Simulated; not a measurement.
## A self-consistent single point of BaMg3 (Pmm2, 4 atoms in the cell) with the unnamed code

Level of theory: LDA (PW92), PAW files made with PBE (plane waves; the unnamed code).

Input as run:

Unnamed-code input:
```yaml
crystal:
  lattice:
    - [3.633400, 0.000000, 0.000000]
    - [0.000000, 5.199816, 0.000000]
    - [0.000000, 0.000000, 6.717283]
  atoms:
    - { symbol: Ba, position: [0.000000, 0.000000, 0.159340] }
    - { symbol: Mg, position: [0.500000, 0.000000, 0.659000] }
    - { symbol: Mg, position: [0.500000, 0.500000, 0.405450] }
    - { symbol: Mg, position: [0.000000, 0.500000, 0.776200] }
kpoints:
  mp_grid: { grid: [7, 5, 4] }
hamiltonian:
  xc: lda
  pseudopotentials: { paw: { folder: ./paw }, kind: paw }
scf:
  occupations: { method: gaussian, width: 0.1 eV }
output:
  forces: true
  eigenvalues: true
  stress: true
```

Output, abridged:

```
WARN basis.ecutwfc = 420 eV, the default
WARN dft: RAYON_NUM_THREADS=1 ignored (pool sized by the plan → 1); use --threads N
Pseudopotentials: kind: paw
Pseudopotential: Ba, paw, valence charge 10
Pseudopotential: Mg, paw, valence charge 10
Crystal: 4 atoms, lattice volume = 126.910 Å³
Basis set: ecut = 420 eV, 2467 PW (Γ)
Bands: 24, of which v1, the nominal top of the filled ones, is band 20 counted from 1 (19 counted from 0)
Symmetry: 4 space group operations
Space group: Pmm2 (ITA 25), of the structure as read, at distance tolerance 5.0e-5 Å
k-points: 36 of 140 (time reversal used)
PAW frozen core: Ba, regenerated for the run's functional, and the local potential with it
PAW frozen core: Mg, regenerated for the run's functional, and the local potential with it
Initial density: superposition of atomic densities (chi_scale 0.1, normalization cell, long waves kept (reshape's long-wave potential 0.01 eV rms))
Initial wavefunctions: pseudopotential atomic-orbital guess
Eigensolver: davidson
Functional: x = slater, c = lda
SCF iter   1: F=—  HF=-11485.567446 eV  |F-HF|=—  |Δ(HF+E_count)|=         —  Δρ=2.98e-2  dr2=7.09e0  ethr=3.10e-3  ⟨swp⟩=7.5  Hψ=4532  notcnv=0
all-band conjugate gradients solve this SCF's bands
preconditioner: auto → Kerker (q_TF=auto, 2.251 Å⁻¹)
SCF iter   2: F=—  HF=-11484.618618 eV  |F-HF|=—  |Δ(HF+E_count)|=   9.49e-1  Δρ=1.60e-2  dr2=2.16e0  ethr=3.10e-3  ⟨swp⟩=3.0  Hψ=1421  notcnv=0
SCF iter   3: F=—  HF=-11484.189402 eV  |F-HF|=—  |Δ(HF+E_count)|=   4.29e-1  Δρ=3.93e-3  dr2=6.48e-2  ethr=3.10e-3  ⟨swp⟩=3.3  Hψ=1331  notcnv=0
SCF iter   4: F=—  HF=-11484.171722 eV  |F-HF|=—  |Δ(HF+E_count)|=   1.77e-2  Δρ=1.32e-3  dr2=3.71e-3  ethr=1.62e-4  ⟨swp⟩=2.4  Hψ=1421  notcnv=0
SCF iter   5: F=—  HF=-11484.170812 eV  |F-HF|=—  |Δ(HF+E_count)|=   9.10e-4  Δρ=2.94e-4  dr2=2.70e-4  ethr=9.27e-6  ⟨swp⟩=2.5  Hψ=1432  notcnv=0
SCF iter   6: F=—  HF=-11484.170746 eV  |F-HF|=—  |Δ(HF+E_count)|=   6.51e-5  Δρ=5.40e-5  dr2=4.99e-6  ethr=6.74e-7  ⟨swp⟩=2.8  Hψ=1536  notcnv=0
SCF iter   7: F=—  HF=-11484.170746 eV  |F-HF|=—  |Δ(HF+E_count)|=   5.57e-7  Δρ=1.36e-5  dr2=3.02e-7  ethr=1.25e-8  ⟨swp⟩=2.6  Hψ=1558  notcnv=0
SCF iter   8: F=-11484.170746 eV  HF=-11484.170746 eV  |F-HF|=1.06e-8  |Δ(HF+E_count)|=   4.12e-8  Δρ=3.49e-6  dr2=2.49e-8  ethr=2.50e-10  ⟨swp⟩=6.6  Hψ=4101  notcnv=0
SCF 1 converged in 8 iterations: F = -11484.170746 eV  dr2 = 2.49e-8
SCF converged after 8 iterations
Free energy (F): -11484.170746 eV
Harris-Foulkes:  -11484.170746 eV  (|F-HF|=1.06e-8)
Internal energy: -11484.155925 eV  (E = F + TS)
E sigma→0 (E₀):  -11484.163336 eV
Entropy (-TS):   -0.014821 eV (-3.705 meV/atom)
Fermi energy:    5.624138 eV
--- Per-component energies (eV) ---
  E_band       = -1152.583505
  E_kinetic    = 366.248730
  E_local      = -5894.905118  (includes V_loc(G=0)·N_el)
  E_nonlocal   = 686.165702
  E_hartree    = 2048.722341
  E_xc         = -271.743614
  E_vxc        = -226.298389  (∫ρ·V_xc dr)
  E_paw        = -5869.211149  (= ΣΔE_a)
  E_vpaw       = -181.239642  (= ΣTr[D̂ρ^β])
  E_aug_tail   = -0.000408  (compensation charges beyond the density's cutoff)
  E_ewald      = -2550.166367
  E_core_change = 0.733958  (= ΣΔE_core)
  E_smearing   = -0.014821  (= −TS)
  E_closure    = 0.000000  (closes the sum)
  Σ components = -11484.170746   (vs F -11484.170746, Δ=0.00e0)
--- Forces (eV/Å), atoms counted from 1 ---
  atom   1  Ba     0.00000000     0.00000000     0.00001650
  atom   2  Mg     0.00000000     0.00000000    -0.02694388
  atom   3  Mg     0.00000000     0.00000000     0.01403613
  atom   4  Mg     0.00000000     0.00000000     0.01293588
  max |Σ_I F_I| component: 4.46e-5 eV/Å
--- Stress (GPa, compression-positive) ---
       -1.432333       0.000000       0.000000
        0.000000      -1.052474       0.000000
        0.000000       0.000000      -1.173922
  P = ⅓ Tr σ = -1.2196 GPa (-12.196 kbar)
  The stress holds the Pulay correction. Without it, at fixed plane waves, as pw.x and ABINIT print it: P = -1.2265 GPa
--- Band table (eV; the first three rows and the last of 36) ---
  k-point 0: bands = ["-69.9434", "-69.7015", "-69.6725", "-37.3884", "-37.3623", "-37.3601", "-37.1323", "-37.1290", "-37.1235", "-37.1078", "-37.1041", "-37.0902", "-22.7893", "-7.9705", "-7.9557", "-7.3333", "0.0281", "3.6023", "4.3187", [...]
  k-point 1: bands = ["-69.9434", "-69.7015", "-69.6725", "-37.3883", "-37.3623", "-37.3601", "-37.1323", "-37.1290", "-37.1235", "-37.1079", "-37.1041", "-37.0902", "-22.7893", "-7.9764", "-7.9555", "-7.3333", "0.2276", "2.7346", "4.9255", [...]
  k-point 2: bands = ["-69.9434", "-69.7015", "-69.6725", "-37.3883", "-37.3623", "-37.3601", "-37.1323", "-37.1290", "-37.1235", "-37.1079", "-37.1041", "-37.0902", "-22.7892", "-7.9824", "-7.9552", "-7.3333", "0.5072", "2.1131", "4.8575", [...]
  k-point 35: bands = ["-69.9432", "-69.7014", "-69.6724", "-37.3880", "-37.3657", "-37.3597", "-37.1354", "-37.1292", "-37.1234", "-37.1074", "-37.1062", "-37.0908", "-22.6430", "-8.6597", "-7.8290", "-7.7669", "2.9470", "3.8843", "4.1642", [...]
```

The run converged in 8 iterations.

The starting cell comes from a database of computed structures (which also holds hypothetical and non-ambient phases and stackings), without a prior relaxation at this level. Its lattice was rescaled by a random factor within 2.5 % of one. The unnamed code's pressure includes its estimate of the finite-basis (Pulay) stress.
